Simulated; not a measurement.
P on the Al site in zinc-blende AlP (start: the Al site; 64-site cell, 2×2×2 shifted sampling). The numbers are results of PBE, PAW (plane waves to 420 eV), not measurements. Total energies of the localised charge states, counted from that of charge +2, and their image corrections (point charge with alignment); the host's valence-band maximum lies at 4.794 eV on the cells' energy zero and its gap is 1.63 eV.

```json
[
 {"charge": "+2", "moment (μB)": "not spin-polarised", "E − E(first) (eV)": "0.000", "correction (eV)": "0.683"},
 {"charge": "+1", "moment (μB)": "1.0", "E − E(first) (eV)": "6.012", "correction (eV)": "0.187"},
 {"charge": "0", "moment (μB)": "not spin-polarised", "E − E(first) (eV)": "12.058", "correction (eV)": "0.000"}
]
```

Q: Derive the transition levels above the valence-band maximum and say which of them are thermodynamic.

A: A level is the Fermi energy at which two charges have equal formation energy: ε(q/q′) = [E(q′) + corr(q′) − E(q) − corr(q)] / (q − q′) − E_VBM.
ε(+2/+1) = [(6.012 + 0.187) − (0.000 + 0.683)] / 1 − 4.794 = 0.72 eV
ε(+1/0) = [(12.058 + 0.000) − (6.012 + 0.187)] / 1 − 4.794 = 1.07 eV
Thermodynamic levels at least 0.1 eV inside the gap: (+2/+1) at 0.72 eV; (+1/0) at 1.07 eV. They hold to tenths of an eV in this cell. Only the charges listed were compared. At charge −1 the carrier sat in host band states, shallow at most.
